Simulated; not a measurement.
A periodic model of amorphous Al64O94: The frame is taken from the quench, at a set temperature of 300 K (mean kinetic temperature of the stretch 340 K), run with the CHGNet potential and a short-range wall. O atoms were pushed apart under 1.9 Å during the dynamics, to hinder bonds among them. The volume is set by the preparation, not predicted. It is a model cell: composition and starting density were chosen by hand, and all elements were melted together. Formal charges leave 4 electrons over. Levels lie close to the Fermi energy in this frame, and no moments were tried. The stretch lasted under a few ps.

```xyz
158
Lattice="12.4709 0.0000 0.0000 0.0000 12.4709 0.0000 0.0000 0.0000 12.4709" Properties=species:S:1:pos:R:3 pbc="T T T"
Al     7.5187     3.9129     1.3858
Al     6.5657    10.5583     7.4362
Al     3.8570     6.6220     1.5864
Al     1.2918     5.3661     2.9922
Al     9.6123    12.0519     9.9656
Al     9.5974     9.2860    10.2159
Al    11.3547     5.4761     0.7901
Al     8.3551     6.5481     0.9661
Al     7.1682     5.1988     6.3911
Al    11.1763    10.3952     3.6344
Al     1.6119    10.2921     0.7154
Al     2.6384     7.4477     7.7970
Al     5.2031     8.0513     9.3715
Al     4.6583     6.9294     4.9729
Al    11.5283     0.8369     4.0697
Al     8.6571     2.5404     4.3425
Al     7.4033     8.0953     8.1262
Al     4.2920    11.2967     1.9154
Al    10.9557     2.0758    11.6055
Al     8.2609     0.9768    12.4617
Al     6.8792     9.5298     0.9709
Al     9.2576    12.4497     7.1348
Al     3.2946     3.3199     1.6547
Al     9.3780     9.4522     6.0712
Al     0.7951     0.9138     9.2667
Al     3.5969     3.3549     4.7846
Al     9.7570     7.0293     7.6423
Al     1.5779     5.9241     5.6263
Al     1.4751     1.0068    11.8551
Al     3.5537     2.5889    10.2358
Al     1.5186    10.0229     8.2082
Al     1.3765     8.4835     3.6400
Al     6.2163     9.5362     3.9134
Al     8.5212    11.8503     3.0571
Al     3.5501     5.1607     9.2707
Al     1.2732     7.5971     0.4970
Al     1.4343     0.5389     1.9718
Al     5.3141     4.2966    11.9376
Al    10.7787     8.3795     0.7377
Al     5.6806     1.6946     3.0796
Al     3.7502    10.0239     5.7706
Al     1.1260     2.6753     6.3477
Al     1.8395    11.3383     4.3253
Al     3.9493     0.5486     5.9577
Al    11.5780    11.1108     7.9987
Al     9.0965     8.8100     2.7543
Al     5.2704     3.1133     7.4196
Al    12.0996     8.4675     6.0989
Al     6.4329    12.3994     5.0311
Al     2.4679     8.1425    10.6778
Al     0.2085     3.2444     1.7453
Al     5.4939     1.3482     0.2377
Al     6.7513    11.3184    10.7043
Al     8.6336     2.7673     7.2084
Al     8.7923     4.2378    11.3978
Al     6.7984     5.4231     9.3769
Al     1.1025     5.0025    11.0271
Al     0.3179     5.5229     8.0195
Al     6.5955     6.6329     3.3693
Al     4.3815     9.4539    12.2012
Al     6.5469     0.6866     8.0235
Al     9.6856     2.2361     1.9479
Al    11.3470     1.8639     7.2575
Al    10.5529     4.3918     9.2659
O      2.7539    11.6523     5.7867
O     10.0999    10.9382     6.7028
O      7.3252     8.1987     3.3981
O      7.4568     7.9514     0.4943
O      6.8164     0.4860    11.6109
O      3.4184    10.7082     0.5151
O      8.0511     6.5068     7.2486
O      7.4197    12.2763     6.5507
O     10.2607     2.0120     3.6323
O      7.0041     2.3671     7.8685
O      8.5736     0.4154     8.7243
O      2.1176     6.5428     1.8695
O      7.2140    11.1350     4.1360
O      0.8198     4.4358     6.5968
O     10.2757     3.3823    10.6994
O      7.7770     9.2763     6.7065
O      8.6228     2.7563     0.1938
O      3.1862     6.7660     6.0133
O      0.0589     4.4811    12.3737
O      4.9474     1.1789     7.2987
O      6.1542     4.7813     7.7709
O      6.2302    11.6322     8.9611
O     10.2080     8.6006    11.5736
O      2.7757     2.0433     5.6480
O      4.0918     2.8191     3.1287
O     12.3560     4.9154     9.6989
O     10.1730    11.8812     3.7370
O      0.2272     1.5866     2.7113
O      0.5795     2.0674     7.9965
O      4.9372     0.6181     4.4834
O      2.4204     4.7474     4.4484
O      5.2095    11.0800     6.2513
O      6.3501     6.1251     5.0665
O      5.9766     9.1525     8.3088
O      5.2974     5.0154    10.3340
O      8.5349     3.3662     2.7494
O      8.1825     3.8241     5.7942
O      4.1244     6.9445     8.6681
O      6.0943     2.6552     1.3894
O      8.5314     4.9716     9.7687
O      9.6461     9.4144     4.2985
O      0.8393    11.6675     8.7725
O      5.1185     0.3675     1.6707
O     10.9324     5.7594     7.9407
O      0.6950     7.0759     6.8504
O      4.8784     3.5705     5.8069
O      4.1203     8.7622    10.5603
O     11.0860     0.3568     8.0611
O      1.7281     8.4995     9.1431
O      4.1428     4.7688     0.8351
O      2.0266     5.8231     8.5571
O      5.5220     9.9959     2.2426
O     12.0331     7.1640     0.6397
O     10.2940     3.1613     7.9594
O      2.3741     1.6307     0.8389
O      8.3067    10.2964     1.9569
O      2.6626     4.2080    10.6339
O     10.8826     9.5987     2.0092
O      7.3015     5.6000     2.1270
O      4.7678     6.6434     3.1200
O     12.3912     1.4219    10.8459
O      2.3919     9.5768     4.5188
O     12.2630     9.1731     4.4825
O     10.6700    10.6598     9.5586
O      7.0939     4.5454    12.1807
O      1.7468     6.6597    11.4664
O      1.2470     9.0609     1.9191
O      7.2533     1.3637     3.9990
O      9.7233     0.6496    11.4055
O      9.1301     8.1479     8.8462
O      1.7450     3.8271     2.2147
O     11.0812     2.3547     0.8724
O      9.5712     5.3715     0.2613
O      2.4435     1.1837    10.3799
O      1.5375     9.1166    11.8390
O      1.0058     6.8063     4.1775
O      6.7566     7.2170     9.6039
O      5.9820    10.2781    12.0214
O      9.3378     1.5196     6.1817
O      0.1200    11.7955     3.9937
O     12.0078     4.8588     2.4099
O      0.0437     9.7299     7.3055
O      8.4090    10.7775    10.5883
O      8.7970     0.6294     1.6545
O      2.9538     9.3867     7.2786
O     10.4330     8.1088     6.3752
O      4.8096     2.5932    11.4713
O      2.6924    12.0183     2.7623
O      0.9755    11.9886     0.4329
O      5.0073     8.8065     4.9614
O      9.7362     7.3619     1.9514
O      4.1338     7.9357     0.5134
O      3.9329     3.3237     8.6812
O     12.1649     1.8558     5.6365
```

All values below come from PBE, scalar-relativistic without spin-orbit coupling (plane waves to 420 eV, PAW). Sampling: the zone centre alone; Fermi-Dirac width 0.02 eV; no spin polarisation. One k-point is coarse where levels lie close to the Fermi energy, as here: forces can move by some tenths of an eV/Å on a denser mesh.

Q: What static pressure (without the ions' kinetic part) does the frame have on this sampling and cutoff?

A: -0.98 GPa

Q: Which atoms bear the largest forces, and how large is the r.m.s. force component?

A: Al51 (2.92 eV/Å along [-0.78, -0.48, -0.40]), Al40 (2.45 eV/Å along [-0.86, 0.00, -0.51]), Al26 (2.38 eV/Å along [-0.62, 0.32, -0.72]), O87 (2.33 eV/Å along [0.30, -0.31, 0.90]), O88 (2.33 eV/Å along [-0.91, -0.16, 0.39]), Al24 (2.24 eV/Å along [-0.18, 0.43, -0.89]), Al20 (2.22 eV/Å along [0.99, 0.11, -0.12]), Al34 (2.19 eV/Å along [0.24, -0.42, -0.87]). The r.m.s. component is 0.70 eV/Å.
